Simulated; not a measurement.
Consider a (001) superlattice of 3 double layers of GaP and 7 of InP (both in the zinc blende type), in-plane lattice that of GaAs; the cell holds Ga3P10In7.

Method: PBE (plane waves to 420 eV, PAW). Scalar-relativistic, without spin–orbit coupling; PBE gaps are too small against experiment. Its k-point mesh 6×6×1, Fermi–Dirac width 0.01 eV.

Question: Predict its period and gap.

Answer: period: 29.55 Å
in-plane lattice vector: 4.064 Å
strain of bulk GaP held on this lattice, in plane and along the normal: +4.38 %, then -3.78 %
strain of bulk InP held on this lattice, in plane and along the normal: -3.55 %, then +3.66 %
PBE gap of the superlattice over the mesh and listed points off it: 0.64 eV
